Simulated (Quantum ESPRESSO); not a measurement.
**A self-consistent single point of HfCo2 (Fd-3m, 6 atoms in the cell) with Quantum ESPRESSO**

Computed with PBEsol, PSlibrary ultrasoft (PBE) pseudopotentials (plane waves; Quantum ESPRESSO).

Input as run:

```fortran
&control
   calculation = 'scf'
   prefix = 'run'
   outdir = './tmp'
   pseudo_dir = './'
   verbosity = 'high'
   tprnfor = .true.
   tstress = .true.
/
&system
   ibrav = 0
   nat = 6
   ntyp = 2
   ecutwfc = 55
   ecutrho = 330
   occupations = 'smearing'
   smearing = 'marzari-vanderbilt'
   degauss = 0.0073499
   nspin = 2
   starting_magnetization(2) = 0.333
   input_dft = 'pbesol'
/
&electrons
   conv_thr = 1.0d-9
   mixing_beta = 0.3
/
ATOMIC_SPECIES
Hf   178.4900  Hf.pbe-spn-rrkjus_psl.1.0.0.UPF
Co    58.9332  Co.pbe-n-rrkjus_psl.1.0.0.UPF
CELL_PARAMETERS angstrom
   0.0000000000     3.4490000000     3.4490000000
   3.4490000000     0.0000000000     3.4490000000
   3.4490000000     3.4490000000     0.0000000000
ATOMIC_POSITIONS crystal
Hf    0.0000000000    0.0000000000    0.0000000000
Hf    0.2500000000    0.2500000000    0.2500000000
Co    0.6250000000    0.6250000000    0.6250000000
Co    0.1250000000    0.6250000000    0.6250000000
Co    0.6250000000    0.6250000000    0.1250000000
Co    0.6250000000    0.1250000000    0.6250000000
K_POINTS automatic
8 8 8  0 0 0
```

The program printed (abridged):

```
     file Co.pbe-n-rrkjus_psl.1.0.0.UPF: wavefunction(s)  3D renormalized

     Message from routine setup:
     using ibrav=0 with symmetry is DISCOURAGED, use correct ibrav instead
     G-vector sticks info
     --------------------
     sticks:   dense  smooth     PW     G-vecs:    dense   smooth      PW
     Sum        1945    1285    379                56233    30467    4909

     bravais-lattice index     =            0
     lattice parameter (alat)  =       9.2174  a.u.
     unit-cell volume          =     553.7404 (a.u.)^3
     number of atoms/cell      =            6
     number of atomic types    =            2
     number of electrons       =        60.00
     number of Kohn-Sham states=           36
     kinetic-energy cutoff     =      55.0000  Ry
     charge density cutoff     =     330.0000  Ry
     scf convergence threshold =      1.0E-09
     mixing beta               =       0.3000
     number of iterations used =            8  plain     mixing
     Exchange-correlation= PBESOL
                           (   1   4  10   8   0   0   0)

     crystal axes: (cart. coord. in units of alat)
               a(1) = (   0.000000   0.707107   0.707107 )
               a(2) = (   0.707107   0.000000   0.707107 )
               a(3) = (   0.707107   0.707107   0.000000 )

     reciprocal axes: (cart. coord. in units 2 pi/alat)
               b(1) = ( -0.707107  0.707107  0.707107 )
               b(2) = (  0.707107 -0.707107  0.707107 )
               b(3) = (  0.707107  0.707107 -0.707107 )

     ./Hf.pbe-spn-rrkjus_psl.1.0.0.UPF
     Pseudo is Ultrasoft + core correction, Zval = 12.0
     Using radial grid of 1271 points,  6 beta functions with:
     Q(r) pseudized with 0 coefficients

     ./Co.pbe-n-rrkjus_psl.1.0.0.UPF
     Pseudo is Ultrasoft + core correction, Zval =  9.0
     Using radial grid of 1193 points,  6 beta functions with:
     Q(r) pseudized with 0 coefficients

   [... lines left out ...]
         6        Co     tau(   6) = (   0.5303301   0.8838835   0.5303301  )

   Crystallographic axes

     site n.     atom                  positions (cryst. coord.)
         1        Hf     tau(   1) = (  0.0000000  0.0000000  0.0000000  )
         2        Hf     tau(   2) = (  0.2500000  0.2500000  0.2500000  )
         3        Co     tau(   3) = (  0.6250000  0.6250000  0.6250000  )
         4        Co     tau(   4) = (  0.1250000  0.6250000  0.6250000  )
         5        Co     tau(   5) = (  0.6250000  0.6250000  0.1250000  )
         6        Co     tau(   6) = (  0.6250000  0.1250000  0.6250000  )

     number of k points=    29  Marzari-Vanderbilt smearing, width (Ry)=  0.0073
                       cart. coord. in units 2pi/alat
        k(    1) = (   0.0000000   0.0000000   0.0000000), wk =   0.0019531
        k(    2) = (   0.0883883   0.0883883  -0.0883883), wk =   0.0156250
        k(    3) = (   0.1767767   0.1767767  -0.1767767), wk =   0.0156250
   [... 26 lines left out ...]

     Dense  grid:    56233 G-vectors     FFT dimensions: (  60,  60,  60)

     Smooth grid:    30467 G-vectors     FFT dimensions: (  48,  48,  48)

     Initial potential from superposition of free atoms

     starting charge      59.9951, renormalised to      60.0000
     Self-consistent Calculation

     iteration #  1     ecut=    55.00 Ry     beta= 0.30
     Davidson diagonalization with overlap

---- Real-time Memory Report at c_bands before calling an iterative solver
           240 MiB given to the printing process from OS
           189 MiB allocation reported by mallinfo(arena+hblkhd)
------------------
     ethr =  1.00E-02,  avg # of iterations =  2.0

     total energy              =    -552.19459484 Ry
     estimated scf accuracy    <       0.94689568 Ry

     total magnetization       =     4.59 Bohr mag/cell
     absolute magnetization    =     5.29 Bohr mag/cell

     iteration #  2     ecut=    55.00 Ry     beta= 0.30
     Davidson diagonalization with overlap

---- Real-time Memory Report at c_bands before calling an iterative solver
           378 MiB given to the printing process from OS
           206 MiB allocation reported by mallinfo(arena+hblkhd)
------------------
     ethr =  1.58E-03,  avg # of iterations =  3.6

     total energy              =    -552.21412853 Ry
   [... lines left out ...]
------------------
     ethr =  6.64E-12,  avg # of iterations =  5.2

     total energy              =    -552.53324190 Ry
     estimated scf accuracy    <       0.00000001 Ry

     total magnetization       =     2.79 Bohr mag/cell
     absolute magnetization    =     3.92 Bohr mag/cell

     iteration # 20     ecut=    55.00 Ry     beta= 0.30
     Davidson diagonalization with overlap

---- Real-time Memory Report at c_bands before calling an iterative solver
           393 MiB given to the printing process from OS
           221 MiB allocation reported by mallinfo(arena+hblkhd)
------------------
     ethr =  6.64E-12,  avg # of iterations =  3.6

     Magnetic moment per site  (integrated on atomic sphere of radius R)
     atom   1 (R=0.242)  charge=  9.6365  magn= -0.1403
     atom   2 (R=0.242)  charge=  9.6365  magn= -0.1403
     atom   3 (R=0.206)  charge=  7.5413  magn=  0.8363
     atom   4 (R=0.206)  charge=  7.5413  magn=  0.8363
     atom   5 (R=0.206)  charge=  7.5413  magn=  0.8363
     atom   6 (R=0.206)  charge=  7.5413  magn=  0.8363
     End of self-consistent calculation

 ------ SPIN UP ------------

          k = 0.0000 0.0000 0.0000 (  3839 PWs)   bands (ev):

   -46.3191 -46.2309 -15.2058 -15.2058 -15.2058 -14.8222 -14.8222 -14.8222
     6.7683  10.5723  11.1609  11.1609  11.1609  12.1539  12.1539  12.1539
    12.3090  12.3090  13.6879  13.6879  14.0335  14.0335  14.0335  14.1448
    14.1448  14.1624  14.1624  14.1624  14.6366  14.6366  14.6366  15.3889
    15.3889  15.3889  15.9993  16.6511

     occupation numbers
     1.0000   1.0000   1.0000   1.0000   1.0000   1.0000   1.0000   1.0000
     1.0000   1.0000   1.0000   1.0000   1.0000   1.0000   1.0000   1.0000
     1.0000   1.0000   1.0000   1.0000   1.0000   1.0000   1.0000   1.0000
     1.0000   1.0000   1.0000   1.0000   1.0000   1.0000   1.0000   0.0035
     0.0035   0.0035   0.0000   0.0000

          k = 0.0884 0.0884-0.0884 (  3774 PWs)   bands (ev):

   -46.3166 -46.2334 -15.2120 -15.2120 -15.2041 -14.8254 -14.8154 -14.8154
     6.9629  10.6180  11.1742  11.1742  11.2026  12.0062  12.1663  12.1663
    12.3393  12.3393  13.5502  13.5502  13.8313  13.9061  13.9061  14.1221
    14.1221  14.1543  14.3030  14.3030  14.4447  14.7022  14.7022  15.2996
    15.3889  15.5739  15.5739  16.5801

     occupation numbers
     1.0000   1.0000   1.0000   1.0000   1.0000   1.0000   1.0000   1.0000
     1.0000   1.0000   1.0000   1.0000   1.0000   1.0000   1.0000   1.0000
     1.0000   1.0000   1.0000   1.0000   1.0000   1.0000   1.0000   1.0000
     1.0000   1.0000   1.0000   1.0000   1.0000   1.0000   1.0000   0.0946
     0.0035   0.0000   0.0000   0.0000

   [... 27 blocks of this kind left out ...]

 ------ SPIN DOWN ----------

          k = 0.0000 0.0000 0.0000 (  3839 PWs)   bands (ev):

   -46.3794 -46.2904 -15.2956 -15.2956 -15.2956 -14.9078 -14.9078 -14.9078
     6.7452  11.1438  11.6105  11.6105  11.6105  12.7574  12.7574  12.7574
    12.9942  12.9942  13.5789  13.5789  14.5604  14.5604  14.5604  14.8181
    14.8181  14.8181  15.0372  15.0372  15.0558  15.0558  15.0558  16.0630
    16.3117  16.3117  16.3117  16.9580

     occupation numbers
   [... lines left out ...]
     0.0000   0.0000   0.0000   0.0000

   [... 27 blocks of this kind left out ...]

     the Fermi energy is    15.2360 ev

!    total energy              =    -552.53324190 Ry
     estimated scf accuracy    <          7.4E-10 Ry
     smearing contrib. (-TS)   =      -0.00009777 Ry
     internal energy E=F+TS    =    -552.53314413 Ry

     The total energy is F=E-TS. E is the sum of the following terms:
     one-electron contribution =     -32.94647984 Ry
     hartree contribution      =      78.69457610 Ry
     xc contribution           =    -211.33001609 Ry
     ewald contribution        =    -386.95122430 Ry

     total magnetization       =     2.79 Bohr mag/cell
     absolute magnetization    =     3.92 Bohr mag/cell

     convergence has been achieved in  20 iterations

     Forces acting on atoms (cartesian axes, Ry/au):

     atom    1 type  1   force =     0.00000000    0.00000000    0.00000000
   [... zero for the other atoms too ...]

     Total force =     0.000000     Total SCF correction =     0.000000

          total   stress  (Ry/bohr**3)                   (kbar)     P=     -103.98
  -0.00070681   0.00000000   0.00000000         -103.98        0.00        0.00
   0.00000000  -0.00070681  -0.00000000            0.00     -103.98       -0.00
  -0.00000000  -0.00000000  -0.00070681           -0.00       -0.00     -103.98

   JOB DONE.
```

The run converged in 20 iterations.

The starting cell comes from a database of published, mostly measured structures (it also holds non-ambient and calculated ones), without a prior relaxation at this level. The magnetic order is the one reached from the typed start; others were not searched systematically. With a pressure of about -10 GPa the cell is away from its equilibrium volume at this level.

Cost on one core of a shared machine: roughly 8 min.
